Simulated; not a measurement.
Take BaTiO$_{3}$ in the cubic perovskite structure (space group Pm-3m, No. 221; a = 4.019 Å) as the base.

The values are results of PBE (plane waves to 420 eV, PAW, no SOC), not measurements.

Carriers are added at fixed cell with a uniform background; the Fermi–Dirac width is that of 300 K.

One change was made to it. Results:

The Fermi level relative to the doped band's edge (positive inside the band; to 0.05 eV) comes out as +1.05 eV; the gap between the host's bands increases by 1.48 eV, from 1.78 eV to 3.26 eV; the gap character goes from indirect, R → Γ to direct at Γ.

**Question.** What was done to the base?
A. holes 7.0×10^21 cm⁻³
B. electrons 7.0×10^21 cm⁻³
C. electrons 2.0×10^22 cm⁻³
D. electrons 2.0×10^21 cm⁻³
E. electrons 1.0×10^22 cm⁻³

**Answer.** C, electrons 2.0×10^22 cm⁻³. For comparison, the Fermi level from band edge in the other runs: electrons 1.0×10^22 cm⁻³ gives +0.60 eV; electrons 2.0×10^21 cm⁻³ gives +0.20 eV; holes 7.0×10^21 cm⁻³ gives +0.20 eV; electrons 7.0×10^21 cm⁻³ gives +0.50 eV.

Charged cell with a jellium background: band edges are those of the host's band count, energies are not comparable with the neutral cell, and many-body gap narrowing is missing. Stability against distortions to lower symmetry was not tested. The final runs are not spin-polarised. Many cubic perovskites are stable only at high temperature; tilts and polar distortions were not tested. This is not the structure that BaTiO3 has at room temperature and ambient pressure.

The program is an electronic-structure code.
